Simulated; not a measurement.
Here is the system:

```xyz
2
Lattice="3.2165 0.0000 0.0000 0.0000 4.5488 0.0000 0.0000 0.0000 15.0000" Properties=species:S:1:pos:R:3 pbc="T T T"
N      2.4124     2.0153     7.5000
Ga     0.8041     1.3963     7.5000
```

No spin polarisation.

Computed with PBE/PAW, no spin-orbit coupling, earlier PAW set. k-mesh 10×7×1 (Γ-centred); smearing 0.05 eV (Fermi–Dirac). The cell is a slab with vacuum along z.

Q: Estimate the smallest direct gap.

A: 1.95 eV.

Q: Predict the band gap.

A: 1.55 eV.

Q: Predict the gap character.

A: Indirect, U → Γ.

Q: Predict the layer's space group (with vacuum).

A: Pmm2 (No. 25).

No phonon test of stability was made. The cell was made from GaN in the zinc blende structure (space group F-43m, No. 216) by this change: a free-standing slab of 1 layer (2 atoms, 2 a layer) is cut normal to [110], with 15 Å of vacuum and the in-plane cell held at bulk. This is not the structure that GaN has at room temperature and ambient pressure.
